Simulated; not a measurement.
BaSnO$_{3}$ (Pm-3m) under uniaxial stress zz (compression positive): band gap by PBEsol with spin-orbit coupling, rigid bands (plane waves, PAW). The unloaded cell, whose axes the loads refer to:

```yaml
crystal:
  lattice:
    - [4.12190, 0.00000, 0.00000]
    - [0.00000, 4.12190, 0.00000]
    - [0.00000, 0.00000, 4.12190]
  atoms:
    - { symbol: Ba, position: [0.50000, 0.50000, 0.50000] }
    - { symbol: Sn, position: [0.00000, 0.00000, 0.00000] }
    - { symbol: O, position: [0.00000, 0.50000, 0.00000] }
    - { symbol: O, position: [0.50000, 0.00000, 0.00000] }
    - { symbol: O, position: [0.00000, 0.00000, 0.50000] }
```

| uniaxial stress zz (compression positive) (GPa) | volume per atom (Å³) | band gap (eV) |
|---|---|---|
| -2 | 14.07 | 0.80 |
| -1 | 14.04 | ? |
| 0 | 14.01 | 0.86 |
| 1 | 13.98 | 0.88 |
| 2 | 13.95 | 0.91 |

Task: Fit a straight line to band gap against the load over the rows given, and predict the row at -1 GPa.

Result: The means are x̄ = 0.250 GPa and ȳ = 0.8625; Σ(x − x̄)(y − ȳ) = 0.2375 and Σ(x − x̄)² = 8.750, so the slope is 27.1 meV per GPa, and the rows given lie within 4.3 meV of the line. At -1 GPa the line gives 0.83 eV; the calculation gives 0.83 eV, 0.17 % from it.

 Stresses and pressures are the targets of the relaxation. Gaps are resolved to about 0.01 eV. The structure type is held at every load. Geometry: cell and atoms relaxed with PBEsol.
